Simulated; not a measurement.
Start from Na2S in the anti-fluorite structure (space group Fm-3m, No. 225; a = 6.5679 Å). Axes: x, y, z lie along the cube axes.

The values are results of Kohn–Sham DFT with the PBE functional, run with PAW and 420 eV plane waves, no spin-orbit coupling, not measurements.

One thing is altered: every lattice vector is shortened by 2.50 %; the atoms relax in the strained cell.

### Question
Predict the stress tensor and what it implies for the stiffness.

### Answer
Stress of the strained cell less that of the base (GPa, compression positive):
```
   2.51    0.00    0.00
   0.00    2.51    0.00
   0.00    0.00    2.51
```

Then B = −ΔP/(ΔV/V₀) with ΔV/V₀ = -0.0731 gives secant stiffness values (nonlinear terms included at this strain): B ≈ 34 GPa.

As a check, the harmonic strain energy −½ V₀ Δσ:ε is 14 meV/atom; the computed energy rise is 13 meV/atom.

Whether these cells are dynamically stable was not tested.
